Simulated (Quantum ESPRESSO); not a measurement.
Worked example: self-consistent single point of Co₄SnSb₁₂ (Im-3, 17 atoms in the cell) in Quantum ESPRESSO

Level of theory: LDA (PZ), PSlibrary ultrasoft (LDA) pseudopotentials (plane waves; Quantum ESPRESSO 7.5).

This input was run:

```fortran
&control
   calculation = 'scf',
   outdir = './out',
   pseudo_dir = './',
   tprnfor = .true.,
   tstress = .true.,
/
&system
   ibrav = 0,
   nat = 17,
   ntyp = 3,
   ecutwfc = 55,
   ecutrho = 330,
   occupations = 'smearing',
   smearing = 'gaussian',
   degauss = 0.0073499,
/
&electrons
   conv_thr = 1.0d-10,
/
ATOMIC_SPECIES
Co    58.9332  Co.pz-n-rrkjus_psl.1.0.0.UPF
Sn   118.7100  Sn.pz-dn-rrkjus_psl.1.0.0.UPF
Sb   121.7600  Sb.pz-n-rrkjus_psl.1.0.0.UPF
ATOMIC_POSITIONS crystal
Co    0.50000000    0.00000000    0.00000000
Co    0.00000000    0.50000000    0.00000000
Co    0.50000000    0.50000000    0.50000000
Co    0.00000000    0.00000000    0.50000000
Sn    0.00000000    0.00000000    0.00000000
Sb    0.84030000    0.17183000    0.33153000
Sb    0.15970000    0.82817000    0.66847000
Sb    0.84030000    0.50877000    0.66847000
Sb    0.15970000    0.49123000    0.33153000
Sb    0.33153000    0.84030000    0.17183000
Sb    0.66847000    0.15970000    0.82817000
Sb    0.66847000    0.84030000    0.50877000
Sb    0.33153000    0.15970000    0.49123000
Sb    0.17183000    0.33153000    0.84030000
Sb    0.82817000    0.66847000    0.15970000
Sb    0.50877000    0.66847000    0.84030000
Sb    0.49123000    0.33153000    0.15970000
K_POINTS automatic
4 4 4  0 0 0
CELL_PARAMETERS angstrom
  -4.59884500     4.59884500     4.59884500
   4.59884500    -4.59884500     4.59884500
   4.59884500     4.59884500    -4.59884500
```

Output, abridged:

```
     file Co.pz-n-rrkjus_psl.1.0.0.UPF: wavefunction(s)  3D renormalized
     file Sn.pz-dn-rrkjus_psl.1.0.0.UPF: wavefunction(s)  5S 4D renormalized
     file Sb.pz-n-rrkjus_psl.1.0.0.UPF: wavefunction(s)  5S renormalized
     Message from routine setup:
     using ibrav=0 with symmetry is DISCOURAGED, use correct ibrav instead
     G-vector sticks info
     --------------------
     sticks:   dense  smooth     PW     G-vecs:    dense   smooth      PW
     Sum        5617    3743   1105               265619   144605   23215

     bravais-lattice index     =            0
     lattice parameter (alat)  =      15.0525  a.u.
     unit-cell volume          =    2625.4449 (a.u.)^3
     number of atoms/cell      =           17
     number of atomic types    =            3
     number of electrons       =       110.00
     number of Kohn-Sham states=           66
     kinetic-energy cutoff     =      55.0000  Ry
     charge density cutoff     =     330.0000  Ry
     scf convergence threshold =      1.0E-10
     mixing beta               =       0.7000
     number of iterations used =            8  plain     mixing
     Exchange-correlation= LDA
                           (   1   1   0   0   0   0   0)

     crystal axes: (cart. coord. in units of alat)
               a(1) = (  -0.577350   0.577350   0.577350 )
               a(2) = (   0.577350  -0.577350   0.577350 )
               a(3) = (   0.577350   0.577350  -0.577350 )

     reciprocal axes: (cart. coord. in units 2 pi/alat)
               b(1) = (  0.000000  0.866025  0.866025 )
               b(2) = (  0.866025  0.000000  0.866025 )
               b(3) = (  0.866025  0.866025  0.000000 )

     ./Co.pz-n-rrkjus_psl.1.0.0.UPF
     Pseudo is Ultrasoft + core correction, Zval =  9.0
     Using radial grid of 1193 points,  6 beta functions with:
     Q(r) pseudized with 0 coefficients

     ./Sn.pz-dn-rrkjus_psl.1.0.0.UPF
   [... lines left out ...]
        15        Sb     tau(  15) = (   0.0000000   0.1844057   0.7718827  )
        16        Sb     tau(  16) = (   0.5773503   0.3929446   0.1945324  )
        17        Sb     tau(  17) = (   0.0000000   0.1844057   0.3828179  )

     number of k points=     8  Gaussian smearing, width (Ry)=  0.0073
                       cart. coord. in units 2pi/alat
        k(    1) = (   0.0000000   0.0000000   0.0000000), wk =   0.0312500
        k(    2) = (   0.2165064   0.2165064   0.0000000), wk =   0.3750000
        k(    3) = (  -0.4330127  -0.4330127   0.0000000), wk =   0.1875000
        k(    4) = (   0.4330127   0.2165064   0.2165064), wk =   0.7500000
        k(    5) = (   0.4330127   0.4330127   0.4330127), wk =   0.0625000
        k(    6) = (   0.0000000   0.0000000   0.4330127), wk =   0.1875000
        k(    7) = (  -0.8660254  -0.2165064  -0.2165064), wk =   0.3750000
        k(    8) = (  -0.8660254  -0.8660254  -0.8660254), wk =   0.0312500

     Dense  grid:   265619 G-vectors     FFT dimensions: (  90,  90,  90)

     Smooth grid:   144605 G-vectors     FFT dimensions: (  72,  72,  72)

     Initial potential from superposition of free atoms

     starting charge     109.9918, renormalised to     110.0000
     Self-consistent Calculation

     iteration #  1     ecut=    55.00 Ry     beta= 0.70
     Davidson diagonalization with overlap
     ethr =  1.00E-02,  avg # of iterations =  2.0

     total energy              =    -698.20596349 Ry
     estimated scf accuracy    <      10.62347503 Ry

     iteration #  2     ecut=    55.00 Ry     beta= 0.70
     Davidson diagonalization with overlap
     ethr =  9.66E-03,  avg # of iterations =  7.5

     total energy              =    -699.27662743 Ry
     estimated scf accuracy    <     194.78885715 Ry

     iteration #  3     ecut=    55.00 Ry     beta= 0.70
     Davidson diagonalization with overlap
     ethr =  9.66E-03,  avg # of iterations =  7.0

     total energy              =    -706.23367838 Ry
     estimated scf accuracy    <      11.48814932 Ry

   [... 20 blocks of this kind left out ...]

     iteration # 24     ecut=    55.00 Ry     beta= 0.70
     Davidson diagonalization with overlap
     ethr =  2.08E-12,  avg # of iterations =  2.0

     total energy              =    -706.40088442 Ry
     estimated scf accuracy    <          2.9E-10 Ry

     iteration # 25     ecut=    55.00 Ry     beta= 0.70
     Davidson diagonalization with overlap
     ethr =  2.65E-13,  avg # of iterations =  5.9
     End of self-consistent calculation

          k = 0.0000 0.0000 0.0000 ( 18053 PWs)   bands (ev):

   -13.2780 -13.2780 -13.2717 -13.2717 -13.2717  -4.1924  -1.6662  -1.6662
    -1.4001  -1.4001  -1.4001  -1.0513  -1.0513  -1.0513  -0.4978  -0.4978
    -0.4978   0.4715   3.6379   3.6379   4.4467   4.4467   4.4467   4.5047
     4.5047   4.5047   4.8728   5.6305   5.6305   5.6305   5.7096   6.4753
     6.4753   6.4753   6.5019   6.5019   6.5019   6.5348   6.5348   6.6189
     6.6189   6.6189   6.7166   6.7166   6.7166   7.0184   7.0184   7.0184
     7.0447   7.0447   7.6048   7.6048   7.8664   8.0644   8.3673   8.3673
     8.3673   8.5504   8.5504   8.5504   8.9124   8.9124  10.0840  10.0840
    10.0840  11.2156

          k = 0.2165 0.2165 0.0000 ( 18105 PWs)   bands (ev):

   -13.2781 -13.2781 -13.2717 -13.2717 -13.2717  -3.9807  -2.3945  -1.9653
    -1.6355  -1.6336  -1.3954  -1.1999  -0.9904  -0.7667  -0.0776   0.0822
     0.1048   0.9712   3.2788   3.3164   4.0753   4.1083   4.1975   4.2186
     4.6504   4.6997   5.1858   5.3807   5.4353   5.5550   5.6382   5.9236
     6.0289   6.0752   6.1186   6.3975   6.4314   6.5660   6.6290   6.6856
     6.7797   6.8386   6.8527   6.9465   7.0060   7.0569   7.1294   7.2206
     7.2405   7.2424   7.4584   7.4647   7.6437   7.7281   8.3165   8.3805
     8.7993   8.8598   9.1964   9.2086   9.3139   9.4171  10.2783  10.3372
    10.5501  10.7134

   [... 6 blocks of this kind left out ...]

     the Fermi energy is     8.4271 ev

!    total energy              =    -706.40088442 Ry
     estimated scf accuracy    <          2.5E-11 Ry
     smearing contrib. (-TS)   =      -0.00308761 Ry
     internal energy E=F+TS    =    -706.39779681 Ry

     The total energy is F=E-TS. E is the sum of the following terms:
     one-electron contribution =    -157.25701600 Ry
     hartree contribution      =     165.09789512 Ry
     xc contribution           =    -323.80317287 Ry
     ewald contribution        =    -390.43550306 Ry

     convergence has been achieved in  25 iterations

     Forces acting on atoms (cartesian axes, Ry/au):

   [... lines left out ...]
     atom    5 type  2   force =     0.00000000    0.00000000   -0.00000000
     atom    6 type  3   force =    -0.00251124    0.00000000   -0.00206673
     atom    7 type  3   force =     0.00251124    0.00000000    0.00206673
     atom    8 type  3   force =     0.00251124    0.00000000   -0.00206673
     atom    9 type  3   force =    -0.00251124    0.00000000    0.00206673
     atom   10 type  3   force =    -0.00206673   -0.00251124    0.00000000
     atom   11 type  3   force =     0.00206673    0.00251124   -0.00000000
     atom   12 type  3   force =    -0.00206673    0.00251124    0.00000000
     atom   13 type  3   force =     0.00206673   -0.00251124    0.00000000
     atom   14 type  3   force =     0.00000000   -0.00206673   -0.00251124
     atom   15 type  3   force =     0.00000000    0.00206673    0.00251124
     atom   16 type  3   force =     0.00000000   -0.00206673    0.00251124
     atom   17 type  3   force =     0.00000000    0.00206673   -0.00251124

     Total force =     0.011266     Total SCF correction =     0.000004

          total   stress  (Ry/bohr**3)                   (kbar)     P=      -62.14
  -0.00042242  -0.00000000   0.00000000          -62.14       -0.00        0.00
   0.00000000  -0.00042242  -0.00000000            0.00      -62.14       -0.00
  -0.00000000  -0.00000000  -0.00042242           -0.00       -0.00      -62.14

   JOB DONE.
```

The run converged in 25 iterations.

The starting cell comes from a database of computed structures (which also holds hypothetical and non-ambient phases and stackings), without a prior relaxation at this level. Spin polarisation is off. With a pressure of about -6 GPa the cell is away from its equilibrium volume at this level.

Cost on one core of a shared machine: roughly 20 min.
